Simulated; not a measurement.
# Unnamed-code run on Ti₄AlN₃ (P6_3/mmc, 16 atoms in the cell): self-consistent single point

Method of the run: PBEsol, default PAW files made with PBE (plane waves; the unnamed code).

This input was run:

Unnamed-code input:
```yaml
# Ti4AlN3
crystal:
  lattice:
    - [2.991000, 0.000000, 0.000000]
    - [-1.495500, 2.590282, 0.000000]
    - [0.000000, 0.000000, 23.396000]
  atoms:
    - { symbol: Al, position: [0.333333, 0.666667, 0.250000] }
    - { symbol: Al, position: [0.666667, 0.333333, 0.750000] }
    - { symbol: N, position: [0.000000, 0.000000, 0.000000] }
    - { symbol: N, position: [0.000000, 0.000000, 0.500000] }
    - { symbol: Ti, position: [0.000000, 0.000000, 0.154700] }
    - { symbol: Ti, position: [0.000000, 0.000000, 0.654700] }
    - { symbol: Ti, position: [0.000000, 0.000000, 0.345300] }
    - { symbol: Ti, position: [0.000000, 0.000000, 0.845300] }
    - { symbol: Ti, position: [0.333333, 0.666667, 0.054200] }
    - { symbol: Ti, position: [0.666667, 0.333333, 0.554200] }
    - { symbol: Ti, position: [0.333333, 0.666667, 0.445800] }
    - { symbol: Ti, position: [0.666667, 0.333333, 0.945800] }
    - { symbol: N, position: [0.666667, 0.333333, 0.104960] }
    - { symbol: N, position: [0.333333, 0.666667, 0.604960] }
    - { symbol: N, position: [0.666667, 0.333333, 0.395040] }
    - { symbol: N, position: [0.333333, 0.666667, 0.895040] }
basis:
  ecutwfc: 420.0
kpoints:
  mp_grid: { grid: [9, 9, 1] }
hamiltonian:
  xc: pbesol
  pseudopotentials: { kind: paw }
scf:
  occupations: { method: gaussian, width: 0.136 }
output:
  forces: true
  eigenvalues: true
  stress: true
```

The program printed (abridged):

```
WARN the atoms were moved onto the symmetric positions of the space group found under crystal.symmetry.tolerance 1.0e-5 (fractional …
WARN dft: RAYON_NUM_THREADS=1 ignored (pool sized by the plan → 1); use --threads N
Pseudopotentials: kind: paw
Pseudopotential: Al, paw, valence charge 3
Pseudopotential: N, paw, valence charge 5
Pseudopotential: Ti, paw, valence charge 12
Crystal: 16 atoms, lattice volume = 181.261 Å³
Basis set: ecut = 420 eV, 3427 PW (Γ), exchange–correlation on 40×40×320 points (8 copies of the dense FFT grid, shifted against one another)
Bands: 82, of which v1, the nominal top of the filled ones, is band 66 counted from 1 (65 counted from 0)
Symmetry: 24 space group operations
Space group: P63/mmc (ITA 194), of the structure as read, at distance tolerance 5.7e-5 Å
k-points: 12 of 81
PAW frozen core: Al, regenerated for the run's functional, and the local potential with it
PAW frozen core: N, regenerated for the run's functional, and the local potential with it
PAW frozen core: Ti, regenerated for the run's functional, and the local potential with it
Initial density: superposition of atomic densities (neutral atoms: chi_scale 0, normalization atom), corrected by the library's trained network
Initial wavefunctions: pseudopotential atomic-orbital guess
Eigensolver: davidson
Functional: x = pbesol(κ = 0.804, μ = 0.12345679012345678), c = pbesol(β = 0.046)
SCF iter   1: F=—  HF=-23137.176382 eV  |F-HF|=—  |Δ(HF+E_count)|=         —  Δρ=1.07e-2  dr2=2.21e-1  ethr=1.77e-3  ⟨swp⟩=4.5  Hψ=3660  notcnv=0
all-band conjugate gradients solve this SCF's bands
preconditioner: auto → Kerker (q_TF=auto, 2.588 Å⁻¹)
SCF iter   2: F=—  HF=-23137.131261 eV  |F-HF|=—  |Δ(HF+E_count)|=   4.51e-2  Δρ=3.69e-3  dr2=3.29e-2  ethr=1.67e-4  ⟨swp⟩=2.0  Hψ=1336  notcnv=0
SCF iter   3: F=—  HF=-23137.125361 eV  |F-HF|=—  |Δ(HF+E_count)|=   5.90e-3  Δρ=8.46e-4  dr2=7.99e-3  ethr=2.49e-5  ⟨swp⟩=2.0  Hψ=1206  notcnv=0
SCF iter   4: F=—  HF=-23137.124880 eV  |F-HF|=—  |Δ(HF+E_count)|=   4.80e-4  Δρ=2.28e-4  dr2=1.35e-3  ethr=6.05e-6  ⟨swp⟩=1.2  Hψ=898  notcnv=0
SCF iter   5: F=—  HF=-23137.124769 eV  |F-HF|=—  |Δ(HF+E_count)|=   1.11e-4  Δρ=1.18e-4  dr2=1.38e-4  ethr=1.02e-6  ⟨swp⟩=2.0  Hψ=956  notcnv=0
SCF iter   6: F=—  HF=-23137.124747 eV  |F-HF|=—  |Δ(HF+E_count)|=   2.29e-5  Δρ=3.97e-5  dr2=1.32e-5  ethr=1.05e-7  ⟨swp⟩=2.0  Hψ=1049  notcnv=0
SCF iter   7: F=—  HF=-23137.124763 eV  |F-HF|=—  |Δ(HF+E_count)|=   1.70e-5  Δρ=1.18e-5  dr2=7.93e-7  ethr=1.00e-8  ⟨swp⟩=2.0  Hψ=1164  notcnv=0
SCF iter   8: F=-23137.124763 eV  HF=-23137.124763 eV  |F-HF|=2.33e-8  |Δ(HF+E_count)|=   7.72e-8  Δρ=2.49e-6  dr2=2.93e-8  ethr=7.58e-11  ⟨swp⟩=10.5  Hψ=3912  notcnv=0
SCF 1 converged in 8 iterations: F = -23137.124763 eV  dr2 = 2.93e-8
SCF converged after 8 iterations
Free energy (F): -23137.124763 eV
Harris-Foulkes:  -23137.124763 eV  (|F-HF|=2.33e-8)
Internal energy: -23137.080207 eV  (E = F + TS)
E sigma→0 (E₀):  -23137.102485 eV
Entropy (-TS):   -0.044556 eV (-2.785 meV/atom)
Fermi energy:    14.539877 eV
--- Per-component energies (eV) ---
  E_band       = -1020.696457
  E_kinetic    = 3025.163082
  E_local      = -13013.704341  (includes V_loc(G=0)·N_el)
  E_nonlocal   = 354.923283
  E_hartree    = 5798.560626
  E_xc         = -1223.725059
  E_vxc        = -1505.676160  (∫ρ·V_xc dr)
  E_paw        = -9819.432358  (= ΣΔE_a)
  E_vpaw       = -1478.525663  (= ΣTr[D̂ρ^β])
  E_aug_tail   = 0.001312  (compensation charges beyond the density's cutoff)
  E_ewald      = -8260.188698
  E_core_change = 1.321945  (= ΣΔE_core)
  E_smearing   = -0.044556  (= −TS)
  E_closure    = -0.000000  (closes the sum)
  Σ components = -23137.124763   (vs F -23137.124763, Δ=0.00e0)
--- Forces (eV/Å), atoms counted from 1 ---
  atom   1  Al    -0.00000000    -0.00000000     0.00000000
  atom   2  Al     0.00000000     0.00000000     0.00000000
  atom   3  N     -0.00000000     0.00000000     0.00000000
  atom   4  N     -0.00000000    -0.00000000     0.00000000
  atom   5  Ti     0.00000000     0.00000000    -0.51617577
  atom   6  Ti    -0.00000000    -0.00000000    -0.51617577
  atom   7  Ti     0.00000000     0.00000000     0.51617577
  atom   8  Ti     0.00000000    -0.00000000     0.51617577
  atom   9  Ti     0.00000000    -0.00000000    -0.19356405
  atom  10  Ti    -0.00000000     0.00000000    -0.19356405
  atom  11  Ti    -0.00000000    -0.00000000     0.19356405
  atom  12  Ti    -0.00000000     0.00000000     0.19356405
  atom  13  N     -0.00000000    -0.00000000     0.34760990
  atom  14  N      0.00000000     0.00000000     0.34760990
  atom  15  N      0.00000000    -0.00000000    -0.34760990
  atom  16  N      0.00000000     0.00000000    -0.34760990
  max |Σ_I F_I| component: 6.94e-17 eV/Å
--- Stress (GPa, compression-positive) ---
       -6.084169      -0.000000       0.000000
        0.000000      -6.084169      -0.000000
        0.000000      -0.000000      -5.558925
  P = ⅓ Tr σ = -5.9091 GPa (-59.091 kbar)
  The stress holds the Pulay correction. Without it, at fixed plane waves, as pw.x and ABINIT print it: P = -6.2323 GPa
--- Band table (eV; the first three rows and the last of 12) ---
  k-point 0: bands = ["-42.9755", "-42.9755", "-42.9376", "-42.9376", "-42.2084", "-42.2083", "-42.2083", "-42.2082", "-19.6013", "-19.6012", "-19.3447", "-19.3444", "-19.1358", "-19.1358", "-19.1358", "-19.1358", "-19.1153", "-19.1153", "-19.1153", [...]
  k-point 1: bands = ["-42.9663", "-42.9663", "-42.9304", "-42.9304", "-42.2009", "-42.2008", "-42.2008", "-42.2008", "-19.5784", "-19.5783", "-19.3458", "-19.3455", "-19.1914", "-19.1914", "-19.1761", "-19.1761", "-19.1527", "-19.1527", "-19.1249", [...]
  k-point 2: bands = ["-42.9427", "-42.9427", "-42.9126", "-42.9126", "-42.1819", "-42.1819", "-42.1818", "-42.1818", "-19.5209", "-19.5209", "-19.4069", "-19.4068", "-19.3370", "-19.3369", "-19.2564", "-19.2563", "-19.1924", "-19.1924", "-19.1516", [...]
  k-point 11: bands = ["-42.8776", "-42.8776", "-42.8776", "-42.8776", "-42.1360", "-42.1360", "-42.1359", "-42.1359", "-19.5296", "-19.5296", "-19.5104", "-19.5104", "-19.5104", "-19.5104", "-19.4316", "-19.4316", "-19.2860", "-19.2860", [...]
```

The run converged in 8 iterations.

The starting cell comes from a database of published, mostly measured structures (it also holds non-ambient and calculated ones), without a prior relaxation at this level. Spin polarisation is off, so a magnetic state, if there is one, cannot be reached. With a pressure of about -6 GPa the cell is away from its equilibrium volume at this level. The unnamed code's pressure includes its estimate of the finite-basis (Pulay) stress.
